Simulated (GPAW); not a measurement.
A self-consistent single point of GaAs (R3m, 2 atoms in the cell) with GPAW

Method of the run: PBEsol, GPAW PAW datasets PBEsol (made by gpaw-setup) (plane waves; GPAW 25.7.0).

The input file:

```python
from ase import Atoms
from ase.units import GPa
from gpaw import GPAW, PW, FermiDirac

atoms = Atoms(['Ga', 'As'],
              cell=[[0.000000, 2.839125, 2.839125],
                    [2.839125, 0.000000, 2.839125],
                    [2.839125, 2.839125, 0.000000]],
              positions=[[0.028868, 0.028868, 0.028868],
                         [1.419563, 1.419563, 1.419563]],
              pbc=True)

calc = GPAW(mode=PW(550),
            xc='PBEsol',
            kpts=(5, 5, 5),
            occupations=FermiDirac(0.02),
            nbands=-8,
            convergence={'density': 1e-05, 'bands': -6},
            symmetry={'symmorphic': False, 'tolerance': 0.0005},
            maxiter=100)

atoms.calc = calc

energy = atoms.get_potential_energy()
print('Energy (eV):', round(energy, 6))
forces = atoms.get_forces()
print('Forces (eV/Ang):')
print(forces.round(5))
stress = atoms.get_stress()
print('Stress (GPa, Voigt):', (stress / GPa).round(4))
```

The program printed (abridged):

```
Input parameters:
  convergence: {bands: -6,
                density: 1e-05}
  kpts: [5 5 5]
  maxiter: 100
  mode: {ecut: 550.0,
         name: pw}
  nbands: -8
  occupations: {fixmagmom: False,
                name: fermi-dirac,
                width: 0.02}
  symmetry: {symmorphic: False,
             tolerance: 0.0005}
  xc: PBEsol

species:
  Ga:
    name: Gallium
    Z: 31.0
    valence: 3
    core: 28
    charge: 0.0
    file: Ga.PBEsol.gz

    # Using partial waves for Ga as LCAO basis

  As:
    name: Arsenic
    Z: 33.0
    valence: 5
    core: 28
    charge: 0.0
    file: As.PBEsol.gz

    # Using partial waves for As as LCAO basis

Reference energy: -114303.878473  # eV

Spin-paired calculation

Convergence criteria:
 Maximum [total energy] change in last 3 cyles: 0.0005 eV / valence electron
 Maximum integral of absolute [dens]ity change: 1e-05 electrons / valence electron
 Maximum integral of absolute [eigenst]ate change: 4e-08 eV^2 / valence electron
 Maximum number of scf [iter]ations: 100

Symmetries present (total): 6
Symmetries with fractional translations: 0
125 k-points: 5 x 5 x 5 Monkhorst-Pack grid
19 k-points in the irreducible part of the Brillouin zone
       k-points in crystal coordinates                weights
   0:     0.00000000    0.00000000    0.00000000          1/125
   1:     0.20000000    0.00000000   -0.20000000          6/125
   2:     0.20000000    0.00000000    0.00000000          6/125
   [... 7 lines left out ...]
          ...
  18:     0.40000000    0.40000000    0.40000000          2/125

Wave functions: Plane wave expansion
  Cutoff energy: 550.000 eV
  Number of coefficients (min, max): 1330, 1363
  Pulay-stress correction: 0.000000 eV/Ang^3 (de/decut=0.000000)

Occupation numbers: Fermi-Dirac:
  width: 0.0200  # eV

Eigensolver

Densities:
  Coarse grid: 24*24*24 grid
  Fine grid: 48*48*48 grid
  Total Charge: 0.000000

Density mixing:
  Method: separate
  Backend: pulay
  Linear mixing parameter: 0.05
  old densities: 5
  Damping of long wavelength oscillations: 50

Hamiltonian:
  XC and Coulomb potentials evaluated on a 48*48*48 grid
  External potential:
    NoExternalPotential

XC parameters: PBEsol with 2 nearest neighbor stencil

Number of atoms: 2
Number of atomic orbitals: 8
Number of bands in calculation: 12
Number of valence electrons: 8
Bands to converge: 6

Density initialized from atomic densities
  8 bands from LCAO basis set
  4 bands from random numbers

Atomic positions and initial magnetic moments

Positions:
   0 Ga     0.028868    0.028868    0.028868    ( 0.0000,  0.0000,  0.0000)
   1 As     1.419563    1.419563    1.419563    ( 0.0000,  0.0000,  0.0000)

Unit cell:
           periodic     x           y           z      points  spacing
  1. axis:    yes    0.000000    2.839125    2.839125    24     0.1366
  2. axis:    yes    2.839125    0.000000    2.839125    24     0.1366
  3. axis:    yes    2.839125    2.839125    0.000000    24     0.1366

  Lengths:   4.015129   4.015129   4.015129
  Angles:   60.000000  60.000000  60.000000

Effective grid spacing dv^(1/3) = 0.1490

     iter     time        total  log10-change:
                         energy   eigst   dens
iter:   1 --:--:--    -9.092132   +0.18
iter:   2 --:--:--    -9.072797   -1.85  -0.86
iter:   3 --:--:--    -8.997335   -1.93  -0.88
iter:   4 --:--:--    -8.991284   -3.82  -1.37
iter:   5 --:--:--    -8.981603   -2.68  -1.41
iter:   6 --:--:--    -8.980681   -4.49  -1.99
iter:   7 --:--:--    -8.980595c  -5.29  -2.33
iter:   8 --:--:--    -8.980451c  -4.76  -2.41
iter:   9 --:--:--    -8.980448c  -6.79  -3.33
iter:  10 --:--:--    -8.980448c  -6.74  -3.41
iter:  11 --:--:--    -8.980449c  -7.11  -3.42
iter:  12 --:--:--    -8.980449c  -8.59c -4.32
iter:  13 --:--:--    -8.980449c  -9.85c -4.56
iter:  14 --:--:--    -8.980449c  -9.46c -4.59
iter:  15 --:--:--    -8.980449c -10.40c -4.81
iter:  16 --:--:--    -8.980449c -10.19c -4.86
iter:  17 --:--:--    -8.980449c -11.08c -5.01c

Converged after 17 iterations.

Dipole moment: (-3.860132, -3.860132, -3.860132) |e|*Ang

Energy contributions relative to reference atoms: (reference = -114303.878473)

Kinetic:        +23.867621
Potential:      -21.190677
External:        +0.000000
XC:             -11.669746
Entropy (-ST):   -0.000003
Local:           +0.012353
SIC:             +0.000000
--------------------------
Free energy:     -8.980450
Extrapolated:    -8.980449

Showing only first 2 kpts
 Kpt  Band  Eigenvalues  Occupancy
  0     2      4.76675    1.99952
  0     3      4.76675    1.99952
  0     4      5.08598    0.00097
  0     5      8.33101    0.00000

  1     2      2.02218    2.00000
  1     3      3.83935    2.00000
  1     4      7.30846    0.00000
  1     5      9.48480    0.00000

Fermi level: 4.93330

Gap: 0.319 eV
Transition (v -> c):
  (s=0, k=0, n=3, [0.00, 0.00, 0.00]) -> (s=0, k=0, n=4, [0.00, 0.00, 0.00])
No difference between direct/indirect transitions
Energy (eV): -8.980449

Forces in eV/Ang:
  0 Ga   -0.30540   -0.30540   -0.30540
  1 As    0.30545    0.30545    0.30545

Stress tensor:
    -0.002744    -0.005265    -0.005265
    -0.005265    -0.002744    -0.005265
    -0.005265    -0.005265    -0.002744
Stress (GPa, Voigt): [-0.4396 -0.4396 -0.4396 -0.8435 -0.8435 -0.8435]
```

The run converged in 17 iterations. GPAW prints stress with tension positive.

The starting cell has typed, rounded lattice constants, without a prior relaxation at this level. Its lattice was rescaled by up to half a per cent. One atom was moved a little off its site on purpose.
